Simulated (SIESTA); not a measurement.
```xyz
8
Lattice="4.5070 0.0000 0.0000 0.0000 3.1311 7.4083 0.0000 -3.1311 7.4083" Properties=species:S:1:pos:R:3 pbc="T T T"
Ba     2.2535     0.0000    10.6762
Mg     0.0000     1.5443     8.1048
Mg     0.0000    -1.5443     8.1048
Mg     0.0000     0.0000     4.5856
Mg     2.2535     1.6209     6.2821
Mg     2.2535    -1.6209     6.2821
Mg     2.2535     0.0000     1.9190
Ni     0.0000     0.0000    13.3116
```

Computed with GGA PBEsol, numerical atomic orbitals DZP, PseudoDojo PBEsol standard norm-conserving potentials (rewritten from UPF to PSML) (SIESTA).

The set-up and first iterations of a SIESTA log for BaMg₆Ni (Amm2, 8 atoms in the cell):

```
reinit: Reading from file input.fdf

reinit: System Name: BaMg6Ni
reinit: System Label: bamg6ni

coor:   Atomic-coordinates input format  =     Cartesian coordinates
coor:                                          (in units of alat)

siesta: Atomic coordinates (Bohr) and species
siesta:      4.25849  -0.00000  20.17513  1        1
siesta:      0.00000   2.91824  15.31586  2        2
siesta:      0.00000  -2.91824  15.31586  2        3
siesta:      0.00000   0.00000   8.66548  2        4
siesta:      4.25849   3.06309  11.87140  2        5
siesta:      4.25849  -3.06309  11.87140  2        6
siesta:      4.25849  -0.00000   3.62646  2        7
siesta:      0.00000   0.00000  25.15536  3        8

siesta: System type = bulk

initatomlists: Number of atoms, orbitals, and projectors:      8    82    84

siesta: ******************** Simulation parameters ****************************
redata: Spin configuration                          = none
   [... lines left out ...]
diag: Parallel block-size                           = 64
diag: Parallel distribution                         =     1 x     1
diag: Used triangular part                          = Lower
diag: Absolute tolerance                            =  0.100E-15
diag: Orthogonalization factor                      =  0.100E-05
diag: Memory factor                                 =  1.0000

superc: Internal auxiliary supercell:     5 x     5 x     5  =     125
superc: Number of atoms, orbitals, and projectors:   1000  10250  10500

                        Begin FIRE opt. move =      0

superc: Internal auxiliary supercell:     5 x     5 x     5  =     125
superc: Number of atoms, orbitals, and projectors:   1000  10250  10500

outcell: Unit cell vectors (Ang):
        4.506990    0.000000    0.000000
        0.000000    3.131115    7.408280
        0.000000   -3.131115    7.408280

outcell: Cell vector modules (Ang)   :    4.506990    8.042791    8.042791
outcell: Cell angles (23,13,12) (deg):     45.8228     90.0000     90.0000
outcell: Cell volume (Ang**3)        :    209.0899
new_DM -- step:     1
Initializing Density Matrix...

Attempting to read DM from file... Failed...
DM filled with atomic data:

InitMesh: MESH = 54 x 80 x 80 = 345600
InitMesh: Mesh cutoff (required, used) =   300.000   322.290 Ry

stepf: Methfessel-Paxton step function
       Using Hermite-Gauss polynomials of order  0
        iscf     Eharris(eV)        E_KS(eV)     FreeEng(eV)     dDmax    Ef(eV) dHmax(eV)
   scf:    1   -14847.668865   -14950.824340   -14950.983947  1.068893 -2.697167 49.369494
   scf:    2   -14816.321523   -14957.229792   -14957.331053  1.153751 -3.530726 46.840160
   scf:    3   -15001.983215   -14982.813138   -14982.892826  0.357839 -3.410024 26.143820
   scf:    4   -14999.574619   -14994.294734   -14994.382304  0.286260 -3.280188  5.786634
   scf:    5   -14048.164133   -14685.848849   -14685.951762  2.058488 -1.750190125.874935
```

The run relaxes atoms and cell together with FIRE, in at most 40 steps, to forces below 0.02 eV/Å and stresses below 0.05 GPa.

Task: Will this run converge, and how will it end?

Result: The self-consistent cycle recovers and converges, but the relaxation reaches its step limit just short of its targets. The largest force is then 0.017 eV/Å, within its tolerance, while one stress component is still 0.07 GPa in size, above its tolerance. The last geometry is nearly relaxed. The log goes on:

```
   [... 12 lines left out ...]
   scf:   18   -14995.193858   -14995.193859   -14995.286210  0.000063 -3.263357  0.000883
   scf:   19   -14995.193850   -14995.193854   -14995.286210  0.000043 -3.263247  0.000177
   scf:   20   -14995.193854   -14995.193854   -14995.286210  0.000010 -3.263228  0.000117
   scf:   21   -14995.193854   -14995.193854   -14995.286210  0.000009 -3.263207  0.000025
SCF Convergence by DM+H criterion
max |DM_out - DM_in|         :     0.0000085460
max |H_out - H_in|      (eV) :     0.0000247128
SCF cycle converged after 21 iterations

Using DM_out to compute the final energy and forces

siesta: E_KS(eV) =           -14995.1939

siesta: E_KS - E_eggbox =    -14995.1939

siesta: Atomic forces (eV/Ang):
     1   -0.000000    0.000000   -0.480645
     2    0.000000   -0.223201    0.172230
     3    0.000000    0.223201    0.172230
     4    0.000000    0.000000    0.083258
     5   -0.000000   -0.487592    0.172123
     6   -0.000000    0.487592    0.172123
     7    0.000000   -0.000000    0.045566
     8   -0.000000   -0.000000   -0.266112
   Tot   -0.000000    0.000000    0.070773
   Max    0.487592
   Res    0.204588    sqrt( Sum f_i^2 / 3N )
   Max    0.487592    constrained

Stress tensor Voigt[x,y,z,yz,xz,xy] (kbar):      -13.19       -5.03       -7.71        0.00       -0.00        0.00
   [... lines left out ...]
siesta: Pressure (static):          8.64553252  kBar
siesta: Pressure (total):          8.64553252  kBar
No target stress found, assuming hydrostatic MD.TargetPressure.
Target stress (kBar)
outcell: Cell volume (Ang**3)        :    211.8470
        iscf     Eharris(eV)        E_KS(eV)     FreeEng(eV)     dDmax    Ef(eV) dHmax(eV)
siesta: Pressure (static):         -0.08115831  kBar
siesta: Pressure (total):         -0.08115831  kBar
outcell: Cell volume (Ang**3)        :    211.8470
siesta: FreeEng =    -14995.373197
   [... lines left out ...]
              0.125   1.906   1.896   1.943   2.006   1.867  -0.203  -0.199

             -0.215  -0.240  -0.178

mulliken: Qtot =       88.000

Mulliken Atomic Populations:
Atom #   charge [q] valence [e]  Species
     1     0.713239    9.286761  Ba
     2    -0.145665   10.145665  Mg
     3    -0.145665   10.145665  Mg
     4     0.084360    9.915640  Mg
     5    -0.163946   10.163946  Mg
     6    -0.163946   10.163946  Mg
     7    -0.377454   10.377454  Mg
     8     0.199076   17.800924  Ni
 Total     0.000000
```

The starting cell comes from a database of computed structures (which also holds hypothetical and non-ambient phases and stackings), without a prior relaxation at this level. Values carry the incompleteness of an atom-centred basis.

The run was DFT, GGA PBEsol, numerical atomic orbitals DZP, PseudoDojo PBEsol standard norm-conserving potentials (rewritten from UPF to PSML). Main settings of its input:

| setting | value |
|---|---|
| XC.functional | GGA |
| XC.authors | PBEsol |
| potentials | PseudoDojo PBEsol standard |
| PAO.BasisSize | DZP |
| PAO.EnergyShift | 0.01 Ry |
| MeshCutoff | 300 Ry |
| kgrid.MonkhorstPack | 4 3 3 |
| OccupationFunction | MP |
| OccupationMPOrder | 0 |
| ElectronicTemperature | 0.2 eV |
| MaxSCFIterations | 150 |
| SCF.Mixer.Method | Pulay |
